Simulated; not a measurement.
Consider the surface energy of the Pb(111) slab, the mean of its two faces. Reaction: 14 Pb (fcc) → cell A.

Cell A: a slab of Pb (fcc, Fm-3m) cut along (111), 14 atoms, hexagonal cell of 3.51 Å (10.6 Å²), symmetry P-3m1, 37.0 Å thick under 16 Å of vacuum, in-plane vectors held at the crystal's; planes from bottom to top: Pb × 14; all atoms within 0.5 Å of the crystal's sites, so no reconstruction; spin state with PBE: run without spin, k-point mesh 15×15×1.
```yaml
crystal:
  lattice:
    - [3.50663, 0.00000, 0.00000]
    - [-1.75332, 3.03683, 0.00000]
    - [0.00000, 0.00000, 53.22442]
  atoms:
    - { symbol: Pb, position: [0.00000, 0.00000, 0.15202] }
    - { symbol: Pb, position: [0.33333, 0.66667, 0.20363] }
    - { symbol: Pb, position: [0.66667, 0.33333, 0.25805] }
    - { symbol: Pb, position: [0.00000, 0.00000, 0.31187] }
    - { symbol: Pb, position: [0.33333, 0.66667, 0.36555] }
    - { symbol: Pb, position: [0.66667, 0.33333, 0.41942] }
    - { symbol: Pb, position: [0.00000, 0.00000, 0.47305] }
    - { symbol: Pb, position: [0.33333, 0.66667, 0.52695] }
    - { symbol: Pb, position: [0.66667, 0.33333, 0.58058] }
    - { symbol: Pb, position: [0.00000, 0.00000, 0.63445] }
    - { symbol: Pb, position: [0.33333, 0.66667, 0.68813] }
    - { symbol: Pb, position: [0.66667, 0.33333, 0.74195] }
    - { symbol: Pb, position: [0.00000, 0.00000, 0.79637] }
    - { symbol: Pb, position: [0.33333, 0.66667, 0.84798] }
```

Reference: Pb (fcc, Fm-3m), 1 atom in the cell, a perfect crystal on lattice vectors that match the other cells', k-point mesh 15×15×16 on the run's own vectors.

Plane-wave PAW calculations with the program, its default PAW set, cutoff 420 eV, 500 eV for r2SCAN. The structures are at rest with PBE+D3(BJ), within the held lattices; other levels are single points on them. Neutral cells; Fermi-Dirac smearing of at most 0.10 eV in the solids, energies taken to zero width. The lattices are those relaxed with PBE+D3(BJ), so at other levels the solids can be strained, which adds to the spread. A dispersion term (D3(BJ), or D4 for r2SCAN) was computed beside these levels and is taken off wherever the name lacks it. Nuclei at rest; no vibrational terms. Cells are local rest points, mostly with their start's symmetry. Spin-orbit coupling is left out. No correction for cell size.

### Question
Give the value at the level r2SCAN.

### Answer
0.29 J/m², for 14 Pb (fcc) → cell A.

### Question
List the value at the remaining levels and say how far they part.

### Answer
| Functional | value (J/m²) | less r2SCAN |
|---|---|---|
| PBE+D3(BJ) | 0.52 | 0.23 |
| r2SCAN+D4 | 0.40 | 0.11 |

The levels span 0.23 J/m², from r2SCAN (0.29) to PBE+D3(BJ) (0.52).
